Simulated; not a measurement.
Related cells compared by their band gap.

Cell A: SiC4 (Fd-3m), 10 atoms in the cell; this is a structure built by hand that this text hasn't matched to a measured one, k-point mesh 6×6×6 on the run's own vectors.
```yaml
crystal:
  lattice:
    - [0.00000, 5.62788, 5.62788]
    - [5.62788, 0.00000, 5.62788]
    - [5.62788, 5.62788, 0.00000]
  atoms:
    - { symbol: Si, position: [0.50000, 0.50000, 0.50000] }
    - { symbol: Si, position: [0.75000, 0.75000, 0.75000] }
    - { symbol: C, position: [0.59361, 0.59361, 0.59361] }
    - { symbol: C, position: [0.65639, 0.65639, 0.65639] }
    - { symbol: C, position: [0.59361, 0.21917, 0.59361] }
    - { symbol: C, position: [0.65639, 0.03083, 0.65639] }
    - { symbol: C, position: [0.59361, 0.59361, 0.21917] }
    - { symbol: C, position: [0.65639, 0.65639, 0.03083] }
    - { symbol: C, position: [0.21917, 0.59361, 0.59361] }
    - { symbol: C, position: [0.03083, 0.65639, 0.65639] }
```

Cell B: SiC4 (Pn-3m), 10 atoms in the cell; this is a structure built by hand that this text hasn't matched to a measured one, k-point mesh 6×6×6 on the run's own vectors.
```
C4Si
1.0
    5.63434     0.00000     0.00000
    0.00000     5.63434     0.00000
    0.00000     0.00000     5.63434
Si C
2 8
Cartesian
  2.81717   2.81717   2.81717
  0.00000   0.00000   0.00000
  3.87231   3.87231   1.76204
  4.57921   4.57921   1.05513
  1.76204   3.87231   3.87231
  1.05513   4.57921   4.57921
  3.87231   1.76204   3.87231
  4.57921   1.05513   4.57921
  1.76204   1.76204   1.76204
  1.05513   1.05513   1.05513
```

All numbers come from an electronic-structure code, plane waves with PAW, its PAW set soft_1, cutoff 420 eV, 500 eV for r2SCAN. The structures are at rest with PBE; other levels are single points on them. Neutral cells; Fermi-Dirac smearing of at most 0.05 eV in the solids, energies taken to zero width. The lattices are those relaxed with PBE, so at other levels the solids can be strained, which adds to the spread. The structures are the rest points that the relaxations reached, not proven lowest. A dispersion term ran beside these levels; it doesn't touch the electrons. Gaps are highest filled to lowest empty Kohn-Sham level on the run's k-point mesh, states of defects and surfaces included; edges off the mesh make the true gap smaller, and under 0.08 eV counts as none.

Task: Give the band gap (eV) at the level PBE, cell by cell.

Result: 
| system | PBE |
|---|---|
| A | 3.84 (direct) |
| B | 3.57 (indirect) |

With PBE the value of A exceeds that of B by 0.27 eV.

Task: How do the other levels compare?

Result: 
```csv
system,r2SCAN
A,4.15 (direct)
B,3.81 (indirect)
```

With r2SCAN the value of A exceeds that of B by 0.34 eV.
